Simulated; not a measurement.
How far PBE and PBEsol part for LiF, x(Na) = 0.667, 6 atoms, P-3m1

Consider LiF in the rock salt structure (space group Fm-3m, No. 225; a = 4.0682 Å).

(Cell as relaxed with PBE.)

Levels (PAW): PBE (420 eV, no spin-orbit coupling); PBEsol (420 eV, spin-orbit coupling left out).

Each level relaxes its own structure.

| base | PBE | PBEsol |
|---|---|---|
| volume per atom | 8.42 Å³ | 8.05 Å³ |
| lattice parameter a | 4.068 Å | 4.008 Å |
| band gap | 8.83 eV | 9.05 eV |

Perturbation: Na replaces 66.7 % of the Li, ordered in a cell of 6 atoms (starting symmetry P-3m1) and fully relaxed.

| quantity | PBE | PBEsol |
|---|---|---|
| band gap | 6.58 eV | 6.70 eV |
| electron mass | 0.67 mₑ along c, 0.62 mₑ across (at Γ) | 0.67 mₑ along c, 0.61 mₑ across (at Γ) |
| shortest interatomic distance | 2.156 Å | 2.121 Å |
| mixing energy | +36 meV/atom | +36 meV/atom |

PBE's band gap lies 0.12 eV below PBEsol's; PBE's shortest interatomic distance lies 0.035 Å above PBEsol's (1.6 %); the two agree on the mixing energy. Neither level is exact; PBEsol is the comparison here, not a measurement.

Each cell is one ordered arrangement of few atoms, which overstates ordering effects compared with a random alloy. Masses are band curvatures over ±0.01 Å⁻¹ around the edge. No phonon test of stability was made.
